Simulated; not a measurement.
Computed with an electronic-structure code, PBEsol, PAW, cutoff 420 eV, scalar-relativistic without spin-orbit coupling.

One of the cells below gave these results:

- Pressure = 12.0 GPa
- Band gap = zero

Cell A:

```xyz
2
Lattice="0.0000 2.1752 2.1752 2.1752 0.0000 2.1752 2.1752 2.1752 0.0000" Properties=species:S:1:pos:R:3 pbc="T T T"
C      0.0000     0.0000     0.0000
Ti     2.1752     2.1752     2.1752
```

Cell B:

```xyz
2
Lattice="0.0000 2.1467 2.1269 2.1467 0.0000 2.1269 2.1467 2.1467 0.0000" Properties=species:S:1:pos:R:3 pbc="T T T"
C      0.0000     0.0000     0.0000
Ti     2.1467     2.1467     2.1269
```

Cell C:

```xyz
2
Lattice="2.9509 0.0000 0.0000 0.0000 4.1732 0.0000 1.4754 2.0866 1.5429" Properties=species:S:1:pos:R:3 pbc="T T T"
C      0.0000     0.0000     0.0000
Ti     0.0000     2.0866     0.0000
```

Task: Which cell is it?

Result: Cell C, rocksalt TiC under biaxial compression, which lowers its symmetry (space group Immm, No. 71). The others: cell A has pressure -9.8 GPa and band gap zero; cell B has pressure 2.6 GPa and band gap zero.

All three are rocksalt TiC held at a set strain, with only the out-of-plane direction of cell C relaxed. The pressure is the mean of the three normal stresses, which differ in cells B and C. No spin polarisation for TiC.
